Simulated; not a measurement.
Worked example: self-consistent single point of Mg₃Sc (Pm-3m, 4 atoms in the cell) in the unnamed code.

Method: LDA (PW92), PAW files made with PBE (plane waves; the unnamed code).

```
CELL_PARAMETERS angstrom
      4.62552     0.00000     0.00000
      0.00000     4.62552     0.00000
      0.00000     0.00000     4.62552
ATOMIC_POSITIONS crystal
  Mg 0.50000 0.50000 0.00000
  Mg 0.00000 0.50000 0.50000
  Mg 0.50000 0.00000 0.50000
  Sc 0.00000 0.00000 0.00000
```

Reference input (self-consistent single point, DFT, PBEsol, plane waves, PAW files made with PBE): kpoints.mp_grid.grid = 10 10 10; hamiltonian.xc = pbesol; hamiltonian.pseudopotentials = {kind: paw} (the program's default PAW files); scf.occupations.method = fermi_dirac; scf.occupations.width = 0.05 eV. This run's input differs from it in these lines:

Unnamed-code input:
```diff
@@ -13,3 +13,3 @@
 hamiltonian:
-  xc: pbesol
+  xc: lda
   pseudopotentials: { paw: { folder: ./paw }, kind: paw }
```

The program printed (abridged):

```
SCF iter   1: F=—  HF=-7793.914323 eV  |F-HF|=—  |Δ(HF+E_count)|=         —  Δρ=1.47e-2  dr2=4.39e-1  ethr=3.10e-3  ⟨swp⟩=5.7  Hψ=5698  notcnv=0
all-band conjugate gradients solve this SCF's bands
preconditioner: auto → Kerker (q_TF=auto, 2.356 Å⁻¹)
SCF iter   2: F=—  HF=-7793.826142 eV  |F-HF|=—  |Δ(HF+E_count)|=   8.82e-2  Δρ=9.63e-3  dr2=2.13e-1  ethr=1.07e-3  ⟨swp⟩=2.0  Hψ=2035  notcnv=0
SCF iter   3: F=—  HF=-7793.749764 eV  |F-HF|=—  |Δ(HF+E_count)|=   7.64e-2  Δρ=1.81e-3  dr2=7.11e-3  ethr=5.20e-4  ⟨swp⟩=2.0  Hψ=1908  notcnv=0
SCF iter   4: F=—  HF=-7793.747389 eV  |F-HF|=—  |Δ(HF+E_count)|=   2.38e-3  Δρ=4.99e-4  dr2=2.88e-4  ethr=1.73e-5  ⟨swp⟩=2.5  Hψ=2127  notcnv=0
SCF iter   5: F=—  HF=-7793.747381 eV  |F-HF|=—  |Δ(HF+E_count)|=   7.37e-6  Δρ=2.82e-4  dr2=8.14e-5  ethr=7.02e-7  ⟨swp⟩=2.0  Hψ=2318  notcnv=0
SCF iter   6: F=—  HF=-7793.747368 eV  |F-HF|=—  |Δ(HF+E_count)|=   1.28e-5  Δρ=5.57e-5  dr2=2.80e-6  ethr=1.98e-7  ⟨swp⟩=2.0  Hψ=1818  notcnv=0
SCF iter   7: F=-7793.747369 eV  HF=-7793.747369 eV  |F-HF|=1.74e-8  |Δ(HF+E_count)|=   1.90e-7  Δρ=7.89e-6  dr2=9.55e-8  ethr=2.44e-10  ⟨swp⟩=3.7  Hψ=5500  notcnv=0
SCF 1 converged in 7 iterations: F = -7793.747369 eV  dr2 = 9.55e-8
Free energy (F): -7793.747369 eV
Internal energy: -7793.713919 eV  (E = F + TS)
E sigma→0 (E₀):  -7793.730644 eV
Entropy (-TS):   -0.033449 eV (-8.362 meV/atom)
Fermi energy:    5.681910 eV
--- Forces (eV/Å), atoms counted from 1 ---
  atom   1  Mg     0.00000000    -0.00000000    -0.00000000
   [... zero for the other atoms too ...]
--- Stress (GPa, compression-positive) ---
       -5.093397       0.000000       0.000000
        0.000000      -5.093397       0.000000
        0.000000       0.000000      -5.093397
  P = ⅓ Tr σ = -5.0934 GPa (-50.934 kbar)
  The stress holds the Pulay correction. Without it, at fixed plane waves, as pw.x and ABINIT print it: P = -5.0997 GPa
```

The run converged in 7 iterations. Against the reference run the pressure goes from -3.59 to -5.09 GPa.

The starting cell comes from a database of computed structures (which also holds hypothetical and non-ambient phases and stackings), without a prior relaxation at this level. Its lattice was rescaled by a random factor within 2.5 % of one. With a pressure of about -5 GPa the cell is away from its equilibrium volume at this level. The unnamed code's pressure includes its estimate of the finite-basis (Pulay) stress.
